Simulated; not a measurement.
**A computed series for V4GaS8: response to strain**

Take V₄GaS₈ (space group F-43m, No. 216) as the base.

```yaml
crystal:
  lattice:
    - [0.00000, 4.75421, 4.75421]
    - [4.75421, 0.00000, 4.75421]
    - [4.75421, 4.75421, 0.00000]
  atoms:
    - { symbol: V, position: [0.60388, 0.60388, 0.18836] }
    - { symbol: V, position: [0.60388, 0.18836, 0.60388] }
    - { symbol: V, position: [0.18836, 0.60388, 0.60388] }
    - { symbol: V, position: [0.60388, 0.60388, 0.60388] }
    - { symbol: Ga, position: [0.00000, 0.00000, 0.00000] }
    - { symbol: S, position: [0.86241, 0.86241, 0.41276] }
    - { symbol: S, position: [0.86241, 0.41276, 0.86241] }
    - { symbol: S, position: [0.41276, 0.86241, 0.86241] }
    - { symbol: S, position: [0.86241, 0.86241, 0.86241] }
    - { symbol: S, position: [0.36948, 0.36948, 0.89156] }
    - { symbol: S, position: [0.36948, 0.89156, 0.36948] }
    - { symbol: S, position: [0.89156, 0.36948, 0.36948] }
    - { symbol: S, position: [0.36948, 0.36948, 0.36948] }
```

Cartesian axes are those of the cell as printed.

Strains are applied to the cell and any free atomic positions relax; under biaxial strain the out-of-plane vector relaxes too.

Method: PBEsol, PAW, 420 eV (without spin-orbit coupling).

Notes on the quantities. energy relative to the base: free energy F.

| change | energy relative to the base | shortest interatomic distance |
|---|---|---|
| base | 0 meV/atom | 2.257 Å |
| biaxial strain +2.12 %, plane normal [001] | +6.8 meV/atom | 2.252 Å |
| isotropic strain −1.14 % | +5.7 meV/atom | 2.241 Å |
| uniaxial strain ε_xx = −5.93 % | +28 meV/atom | 2.227 Å |

Without a gap, meshes like the base's 7×7×7 leave anisotropic stresses uncertain by several tenths of a GPa, and small strain energies with them. Whether these cells are dynamically stable was not tested. Starting moments died away, wholly or in part, for the base; all final runs are without spin polarisation and describe a non-magnetic metal. The real compound is a magnetic semiconductor with an unpaired electron on each V₄ cluster, so its lattice constant and strain energies may differ from these. An odd electron count without spin: V4GaS8.
